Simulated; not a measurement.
Results of HSE06 (PAW) for MgS (P6₃mc, No. 186, 4 atoms in the cell; start mp-1185942; a measured phase of this formula has another space group).

Settings: plane-wave cutoff 520 eV, 6×6×4 k mesh (along the axes of the cell as run), finite displacements, scalar-relativistic PAW data made under PBE.

Computed at the level's own relaxed cell.

```yaml
crystal:
  lattice:
    - [4.03100, 0.00000, 0.00000]
    - [-2.01550, 3.49095, 0.00000]
    - [0.00000, 0.00000, 6.44929]
  atoms:
    - { symbol: Mg, position: [0.66667, 0.33333, 0.49694] }
    - { symbol: Mg, position: [0.33333, 0.66667, 0.99694] }
    - { symbol: S, position: [0.33333, 0.66667, 0.37805] }
    - { symbol: S, position: [0.66667, 0.33333, 0.87805] }
```

Harmonic phonon frequencies (cm⁻¹; i marks an imaginary mode; at Γ without the LO shift):

| q point | frequencies |
|---|---|
| Γ | 0 0 0 93 93 275 319 329 332 332 338 338 |
| M | 86 129 132 171 237 273 325 327 331 333 334 351 |
| A | 69 69 69 69 165 165 335 335 335 335 394 394 |

No imaginary mode appears at these points.

Note: the relaxation kept the start's symmetry. The real optical modes at Γ show that the cell is no saddle point towards shifts of the atoms within it; q points other than those listed were not tested.

A start named mp-… is a Materials Project structure, which need not be a measured phase.

The program is a first-principles code.
